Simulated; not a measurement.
antimonene monolayer (antimonene a predicted or substrate-bound sheet, here free), on its own PBE+D3(BJ) lattice.

```xyz
2
Lattice="4.0691 0.0000 0.0000 -2.0345 3.5239 0.0000 0.0000 0.0000 19.6400" Properties=species:S:1:pos:R:3 pbc="T T T"
Sb     0.0000     2.3493     8.9947
Sb     2.0345     1.1746    10.6453
```

Values marked by level come from PBE+D3(BJ) (plane waves to 420 eV, PAW); PBE+D3(BJ) with spin-orbit coupling (plane waves to 420 eV, PAW). Geometries and values that name no level are of the first. Values not marked SOC have no spin–orbit coupling. Its k-point mesh 9×9×1, Fermi–Dirac width 0.01 eV.

All levels ran on one geometry.

```
level     mesh  gap (eV)
-------  -----  --------
PBE      9×9×1      1.16
PBE+SOC  9×9×1      0.89
```
